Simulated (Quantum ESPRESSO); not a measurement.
# Quantum ESPRESSO run on CrPbO3 (Pm-3m, 5 atoms in the cell): self-consistent single point

Method: LDA (PZ), PSlibrary PAW (LDA) pseudopotentials (plane waves; Quantum ESPRESSO).

Input:

```fortran
&control
  calculation = 'scf'
  prefix = 'pwscf'
  outdir = './work'
  pseudo_dir = './'
  tprnfor = .true.
  tstress = .true.
/
&system
  ibrav = 0
  nat = 5
  ntyp = 3
  ecutwfc = 55
  ecutrho = 495
  occupations = 'smearing'
  smearing = 'gaussian'
  degauss = 0.0036749
  nspin = 2
  starting_magnetization(1) = 0.214
/
&electrons
  conv_thr = 1.0d-10
  mixing_beta = 0.3
/
ATOMIC_SPECIES
Cr    51.9961  Cr.pz-spn-kjpaw_psl.1.0.0.UPF
Pb   207.2000  Pb.pz-dn-kjpaw_psl.1.0.0.UPF
O     15.9990  O.pz-n-kjpaw_psl.1.0.0.UPF
CELL_PARAMETERS angstrom
   3.9617140000     0.0000000000     0.0000000000
   0.0000000000     3.9617140000     0.0000000000
   0.0000000000     0.0000000000     3.9617140000
ATOMIC_POSITIONS crystal
Cr    0.0000000000    0.0000000000    0.0000000000
Pb    0.5000000000    0.5000000000    0.5000000000
O     0.0000000000    0.0000000000    0.5000000000
O     0.5000000000    0.0000000000    0.0000000000
O     0.0000000000    0.5000000000    0.0000000000
K_POINTS automatic
8 8 8  0 0 0
```

The program printed (abridged):

```
     file Cr.pz-spn-kjpaw_psl.1.0.0.UPF: wavefunction(s)  3S 3P 3D renormalized
     file Pb.pz-dn-kjpaw_psl.1.0.0.UPF: wavefunction(s)  6S 6P 5D renormalized
     file O.pz-n-kjpaw_psl.1.0.0.UPF: wavefunction(s)  2S 2P renormalized
     Message from routine setup:
     using ibrav=0 with symmetry is DISCOURAGED, use correct ibrav instead
     G-vector sticks info
     --------------------
     sticks:   dense  smooth     PW     G-vecs:    dense   smooth      PW
     Sum        2217     973    293                78205    23031    3887

     bravais-lattice index     =            0
     lattice parameter (alat)  =       7.4866  a.u.
     unit-cell volume          =     419.6101 (a.u.)^3
     number of atoms/cell      =            5
     number of atomic types    =            3
     number of electrons       =        46.00
     number of Kohn-Sham states=           28
     kinetic-energy cutoff     =      55.0000  Ry
     charge density cutoff     =     495.0000  Ry
     scf convergence threshold =      1.0E-10
     mixing beta               =       0.3000
     number of iterations used =            8  plain     mixing
     Exchange-correlation= SLA  PZ   NOGX NOGC
                           (   1   1   0   0   0   0   0)

     crystal axes: (cart. coord. in units of alat)
               a(1) = (   1.000000   0.000000   0.000000 )
               a(2) = (   0.000000   1.000000   0.000000 )
               a(3) = (   0.000000   0.000000   1.000000 )

     reciprocal axes: (cart. coord. in units 2 pi/alat)
               b(1) = (  1.000000  0.000000  0.000000 )
               b(2) = (  0.000000  1.000000  0.000000 )
               b(3) = (  0.000000  0.000000  1.000000 )

     ./Cr.pz-spn-kjpaw_psl.1.0.0.UPF
     Pseudo is Projector augmented-wave + core cor, Zval = 14.0
     Shape of augmentation charge: PSQ
     Using radial grid of 1183 points,  6 beta functions with:
     Q(r) pseudized with 0 coefficients

     ./Pb.pz-dn-kjpaw_psl.1.0.0.UPF
     Pseudo is Projector augmented-wave + core cor, Zval = 14.0
     Shape of augmentation charge: PSQ
     Using radial grid of 1281 points,  6 beta functions with:
     Q(r) pseudized with 0 coefficients

     ./O.pz-n-kjpaw_psl.1.0.0.UPF
     Pseudo is Projector augmented-wave + core cor, Zval =  6.0
     Shape of augmentation charge: PSQ
     Using radial grid of 1095 points,  4 beta functions with:
     Q(r) pseudized with 0 coefficients

     atomic species   valence    mass     pseudopotential
     Cr               14.00    51.99610     Cr( 1.00)
     Pb               14.00   207.20000     Pb( 1.00)
     O                 6.00    15.99900     O ( 1.00)

     Starting magnetic structure
     atomic species   magnetization
     Cr              0.214
     Pb              0.000
     O               0.000

     48 Sym. Ops., with inversion, found

   Cartesian axes

     site n.     atom                  positions (alat units)
         1        Cr     tau(   1) = (   0.0000000   0.0000000   0.0000000  )
         2        Pb     tau(   2) = (   0.5000000   0.5000000   0.5000000  )
         3        O      tau(   3) = (   0.0000000   0.0000000   0.5000000  )
         4        O      tau(   4) = (   0.5000000   0.0000000   0.0000000  )
         5        O      tau(   5) = (   0.0000000   0.5000000   0.0000000  )

     number of k points=    35  Gaussian smearing, width (Ry)=  0.0037
                       cart. coord. in units 2pi/alat
        k(    1) = (   0.0000000   0.0000000   0.0000000), wk =   0.0019531
        k(    2) = (   0.0000000   0.0000000   0.1250000), wk =   0.0117188
        k(    3) = (   0.0000000   0.0000000   0.2500000), wk =   0.0117188
   [... 32 lines left out ...]

     Dense  grid:    78205 G-vectors     FFT dimensions: (  54,  54,  54)

     Smooth grid:    23031 G-vectors     FFT dimensions: (  36,  36,  36)

     Initial potential from superposition of free atoms

     starting charge      45.9976, renormalised to      46.0000

     Self-consistent Calculation

     iteration #  1     ecut=    55.00 Ry     beta= 0.30
     Davidson diagonalization with overlap
     ethr =  1.00E-02,  avg # of iterations =  2.0

     total energy              =   -1214.00644336 Ry
     estimated scf accuracy    <       2.13607125 Ry

     total magnetization       =     2.00 Bohr mag/cell
     absolute magnetization    =     2.11 Bohr mag/cell

     iteration #  2     ecut=    55.00 Ry     beta= 0.30
     Davidson diagonalization with overlap
     ethr =  4.64E-03,  avg # of iterations =  2.5

     total energy              =   -1213.95323708 Ry
     estimated scf accuracy    <       4.90090888 Ry

     total magnetization       =     2.34 Bohr mag/cell
     absolute magnetization    =     2.51 Bohr mag/cell

     iteration #  3     ecut=    55.00 Ry     beta= 0.30
     Davidson diagonalization with overlap
     ethr =  4.64E-03,  avg # of iterations =  1.7

     total energy              =   -1214.63891352 Ry
     estimated scf accuracy    <       0.31586240 Ry

     total magnetization       =     2.00 Bohr mag/cell
     absolute magnetization    =     2.12 Bohr mag/cell

   [... 21 blocks of this kind left out ...]

     iteration # 25     ecut=    55.00 Ry     beta= 0.30
     Davidson diagonalization with overlap
     ethr =  7.21E-13,  avg # of iterations =  5.6

     total energy              =   -1214.66067385 Ry
     estimated scf accuracy    <          1.1E-09 Ry

     total magnetization       =     2.00 Bohr mag/cell
     absolute magnetization    =     2.15 Bohr mag/cell

     iteration # 26     ecut=    55.00 Ry     beta= 0.30
     Davidson diagonalization with overlap
     ethr =  7.21E-13,  avg # of iterations =  4.8

     Magnetic moment per site  (integrated on atomic sphere of radius R)
     atom   1 (R=0.206)  charge= 10.7802  magn=  1.6805
     atom   2 (R=0.292)  charge= 11.2267  magn= -0.0027
     atom   3 (R=0.206)  charge=  5.3385  magn= -0.0069
     atom   4 (R=0.206)  charge=  5.3385  magn= -0.0069
     atom   5 (R=0.206)  charge=  5.3385  magn= -0.0069

     End of self-consistent calculation

 ------ SPIN UP ------------

          k = 0.0000 0.0000 0.0000 (  2945 PWs)   bands (ev):

   -62.2139 -33.8370 -33.8370 -33.8370  -7.8623  -6.5404  -6.5404  -5.3919
    -5.3919  -5.3919  -5.2279  -5.2279   4.0320   5.7077   5.7077   5.7077
     8.5359   8.5359   8.5359   8.8204   8.8204   8.8204   9.0848   9.0848
     9.0848  10.7693  10.7693  17.3210

          k = 0.0000 0.0000 0.1250 (  2901 PWs)   bands (ev):

   -62.2139 -33.8381 -33.8368 -33.8368  -7.7937  -6.5404  -6.5122  -5.3980
    -5.3980  -5.3910  -5.2597  -5.2294   3.7149   5.7714   5.7714   5.8672
     8.1271   8.1271   8.5001   8.5006   8.7550   8.7550   9.0853   9.5977
     9.5977  10.7694  11.3318  16.3563

   [... 33 blocks of this kind left out ...]

 ------ SPIN DOWN ----------

          k = 0.0000 0.0000 0.0000 (  2945 PWs)   bands (ev):

   -60.2427 -31.9320 -31.9320 -31.9320  -7.8219  -6.5165  -6.5165  -5.3933
    -5.3933  -5.3933  -5.2236  -5.2236   4.0397   5.7874   5.7874   5.7874
     8.5704   8.5704   8.5704   8.8210   8.8210   8.8210  10.9142  10.9142
    10.9142  12.0777  12.0777  17.3379

          k = 0.0000 0.0000 0.1250 (  2901 PWs)   bands (ev):

   -60.2427 -31.9335 -31.9319 -31.9319  -7.7537  -6.5163  -6.4879  -5.3993
    -5.3993  -5.3924  -5.2557  -5.2256   3.7320   5.8610   5.8610   5.9766
     8.3819   8.3819   8.5347   8.6074   8.7813   8.7813  10.9151  11.1840
    11.1840  12.0779  12.5031  16.3803

   [... 33 blocks of this kind left out ...]

     the Fermi energy is    10.7126 ev

!    total energy              =   -1214.66067385 Ry
     estimated scf accuracy    <          6.0E-12 Ry
     smearing contrib. (-TS)   =      -0.00041172 Ry
     internal energy E=F+TS    =   -1214.66026213 Ry

     The total energy is F=E-TS. E is the sum of the following terms:
     one-electron contribution =    -124.07862449 Ry
     hartree contribution      =      94.77674701 Ry
     xc contribution           =     -75.83529762 Ry
     ewald contribution        =    -293.96340344 Ry
     one-center paw contrib.   =    -815.55968359 Ry

     total magnetization       =     2.00 Bohr mag/cell
     absolute magnetization    =     2.15 Bohr mag/cell

     convergence has been achieved in  26 iterations

     Forces acting on atoms (cartesian axes, Ry/au):

     atom    1 type  1   force =     0.00000000    0.00000000    0.00000000
   [... zero for the other atoms too ...]

     Total force =     0.000000     Total SCF correction =     0.000000

          total   stress  (Ry/bohr**3)                   (kbar)     P=     -219.36
  -0.00149118   0.00000000   0.00000000         -219.36        0.00        0.00
   0.00000000  -0.00149118   0.00000000            0.00     -219.36        0.00
   0.00000000   0.00000000  -0.00149118            0.00        0.00     -219.36

   JOB DONE.
```

The run converged in 26 iterations.

The starting cell comes from a database of computed structures (which also holds hypothetical and non-ambient phases and stackings), without a prior relaxation at this level. Its lattice was rescaled by a random factor within 2.5 % of one. With one magnetic atom in the cell only a parallel order is possible. With a pressure of about -22 GPa the cell is away from its equilibrium volume at this level.

Cost on one core of a shared machine: roughly 3 min.
